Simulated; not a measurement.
BaHCl (space group P4/nmm, No. 129)

Space group P4/nmm, origin choice 1 (No. 129); a = b = 4.418 Å, c = 7.267 Å, α = β = γ = 90.00°

```tsv
atom	site	symmetry	x	y	z
Ba	2c	4mm	0.5000	0.0000	0.2067
H	2a	-4m2	0.0000	0.0000	0.0000
Cl	2c	4mm	0.0000	0.5000	0.3452
```

Computed with Kohn–Sham DFT with the PBE functional, run with PAW and 420 eV plane waves, no SOC. k-mesh 8×8×5 (Γ-centred); smearing 0.05 eV (Fermi–Dirac).

| Item | Value |
|---|---|
| Volume per atom | 23.64 Å³ |
| Density | 4.07 g/cm³ |
| Band gap | 3.46 eV, direct at Z |
| Electron mass | 0.84 mₑ along k, 0.50 mₑ across |
| Total energy | -2349.907 eV/atom (σ→0; compares only within this code and set-up) |

Masses are band curvatures over ±0.01 Å⁻¹ around the edge. Along k means along the line from Γ to the band edge. Stability against distortions was not tested.
